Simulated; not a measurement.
O on the 1x1 (10-10) surface of wurtzite AlN (cut with top plane Al + N), one in a 2x1 cell, started at the site 'top N'

Computed with r2SCAN, at the PBE geometry and the start's symmetry (plane waves to 500 eV, PAW).

Model: 33-atom slab, 8.9 Å thick at the start under the adsorbate (thin: gaps and levels are the slab's own), 3x4x1 mesh, Fermi-Dirac 0.01 eV, dipole correction, single point; on the structure that PBE left under its start's symmetry; spin-polarised, no spin-orbit, no U, no dispersion correction. The starting moment vanished. The program's check for a lower electronic state was not made.

```yaml
adsorption energy against ½ O2(g) at the same level: -0.97 eV
change_of_the_step_from_the_bottom_to_the_top_vacuum_level_against_the_clean_slab: 1.27 eV
height of the binding atom over the mean of the host atoms within 0.3 Å of the top one: 1.336 Å
magnetic_moment_of_the_cell: 0.00 μB
nearest_host_atoms_of_the_binding_atom: N at 1.55 Å, Al at 1.75 Å, Al at 2.95 Å
note: the adsorbate left its starting site by 0.8 Å
```

A negative adsorption energy means that the adsorbate is more stable on the surface than in its reference.
